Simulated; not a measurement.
# Response to strain in ZrO2

Start from ZrO2 (space group P4_2/nmc, No. 137; a = 3.6208 Å, c = 5.2843 Å). Axes: x, y, z lie along a, b, c of the conventional cell.

Strains are applied to the cell and any free atomic positions relax; under biaxial strain the out-of-plane vector relaxes too; under stress the whole cell relaxes.

The values are results of PBE, PAW, 420 eV (without spin-orbit coupling), earlier PAW set, not measurements.

```json
[
 {"variant": "base", "band gap": "4.04 eV", "electron mass": "2.3 mₑ along c, 0.61 mₑ across (at Γ)", "smallest direct gap": "4.14 eV"},
 {"variant": "biaxial strain +3.89 %, plane normal [001], relaxed out of plane", "band gap": "3.31 eV", "electron mass": "2.3 mₑ out of plane, 0.56 mₑ in plane (at Γ)", "smallest direct gap": "3.42 eV"},
 {"variant": "uniaxial strain ε_yy = +2.10 %", "band gap": "3.87 eV", "electron mass": "2.3 mₑ along z, 0.60 mₑ across (at Γ)", "smallest direct gap": "4.03 eV"},
 {"variant": "uniaxial stress, 5 GPa tension along z", "band gap": "4.14 eV", "electron mass": "2.5 mₑ along z, 0.65 mₑ across (at Γ)", "smallest direct gap": "4.19 eV"}
]
```

Effective masses come from finite differences of ±0.01 Å⁻¹. Stability under load was not tested beyond the relaxation. This is not the structure that ZrO2 has at room temperature and ambient pressure.
